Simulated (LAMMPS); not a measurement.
An MD run on a melt made from Ni (fcc), 4000 atoms, at 2160 K and 0 GPa, brought to that temperature within a few picoseconds.

Method: classical MD, pair style eam/alloy, file CuNi.eam.alloy, run in LAMMPS.

```yaml
state_found: liquid
density: 7.479 ± 0.001 g/cm³
volume_per_atom: 13.032 ± 0.002 Å³
enthalpy_per_atom: -3.6581 ± 0.0005 eV
first peak of g(r): 2.41 Å, height 2.5
coordination_number: 12.8 (counted to 3.46 Å)
most common Ni-Ni-Ni angle: in the 3° bin centred on 55.5° (mean of all 96°)
self-diffusion coefficient of Ni (not corrected for cell size; error set to 5 % at least): (8.0 ± 0.4) × 10^-5 cm²/s
mean_frequency_of_the_velocity_spectrum: 4.8 THz
cost: around 7 core-minutes (rough)
```

Potential: file CuNi.eam.alloy of the LAMMPS distribution; its header cites Onat and Durukanoglu, J Phys Cond Matt, 26, 035404 (2014).

States go by the mean squared displacement: a species diffuses where it passes 1.5 Å², still rises and gives D over 1e-6 cm²/s; a crystal has left its structure where atoms lie 0.35 Å off their sites on average or a cubic box changes its shape by 3 %.

The ± values are statistical; the model's systematic error is not in them.

```tsv
angle (°)	probability per degree, Ni-Ni-Ni
31.50	0.0000
34.50	0.0001
37.50	0.0008
40.50	0.0029
43.50	0.0063
46.50	0.0093
49.50	0.0118
52.50	0.0130
55.50	0.0132
58.50	0.0124
61.50	0.0112
64.50	0.0099
67.50	0.0087
70.50	0.0078
73.50	0.0073
76.50	0.0070
79.50	0.0069
82.50	0.0072
85.50	0.0076
88.50	0.0080
91.50	0.0084
94.50	0.0090
97.50	0.0095
100.5	0.0097
103.5	0.0101
106.5	0.0099
109.5	0.0098
112.5	0.0096
115.5	0.0090
118.5	0.0086
121.5	0.0083
124.5	0.0077
127.5	0.0073
130.5	0.0068
133.5	0.0064
136.5	0.0061
139.5	0.0058
142.5	0.0054
145.5	0.0052
148.5	0.0048
151.5	0.0045
154.5	0.0040
157.5	0.0037
160.5	0.0032
163.5	0.0027
166.5	0.0023
169.5	0.0018
172.5	0.0013
175.5	0.0007
178.5	0.0003
```
